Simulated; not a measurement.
**Effect of tensor shear ε_xz = −1.91 % on Cu**

Take Cu in the fcc (Cu type) structure (space group Fm-3m, No. 225; a = 3.629 Å; relaxed with 0.1 eV smearing) as the base. Axes: x, y, z lie along the cube axes.

One thing is altered: tensor shear ε_xz = −1.91 % (engineering shear γ = -0.0382); the atoms relax in the strained cell.

All numbers come from an electronic-structure code, PBE, PAW, cutoff 420 eV, no spin-orbit coupling, earlier PAW set. Γ-centred 31×31×31 mesh, Fermi–Dirac width 0.1 eV.

| quantity | base | changed | shift |
|---|---|---|---|
| volume per atom | 11.95 Å³ | 11.94 Å³ | -0.004 Å³ |
| shortest interatomic distance | 2.566 Å | 2.517 Å | -0.049 Å |
| energy relative to the base (free energy F) | 0 meV/atom | +4.3 meV/atom | +4.3 meV/atom |
| pressure (mean of the normal stresses, compression positive) | 0.0 GPa | 0.2 GPa | +0.2 GPa |
| band gap | zero | zero | – |
| stress (xx, yy, zz, yz, xz, xy; compression positive) | – | (0.4, 0.0, 0.4, 0.0, 3.0, 0.0) GPa | – |

Final structure:

```
CELL_PARAMETERS angstrom
     -0.03466     1.81450     1.81450
      1.77984     0.00000     1.77984
      1.81450     1.81450    -0.03466
ATOMIC_POSITIONS crystal
  Cu 0.00000 0.00000 0.00000
```

No phonon test of stability was made. All final runs are without spin polarisation.
